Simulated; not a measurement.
## NaF: response to strain

The parent structure is NaF in the rock salt structure (space group Fm-3m, No. 225; a = 4.7012 Å). Axes: x, y, z lie along the cube axes.

Strains are applied to the cell and any free atomic positions relax; under biaxial strain the out-of-plane vector relaxes too.

Computed with DFT with PBE, PAW potentials and a 420 eV plane-wave cutoff, spin-orbit coupling left out.

```tsv
biaxial strain, plane normal [111], relaxed out of plane (%)	out-of-plane strain (%)
0	0.00
0.42	-0.27
0.83	-0.55
1.25	-0.83
1.67	-1.12
2.08	?
2.5	-1.68
```

### Question
Fit ε⊥ = −νε + γε² (strains in %) to the rows shown and predict the withheld row.

### Answer
Least squares on the printed values gives ν = 0.66 (the biaxial Poisson response) and γ = -0.006 (largest residual 0.01 %); this predicts -1.39 %, and the run gives -1.39 %, in agreement.

No phonon test of stability was made.
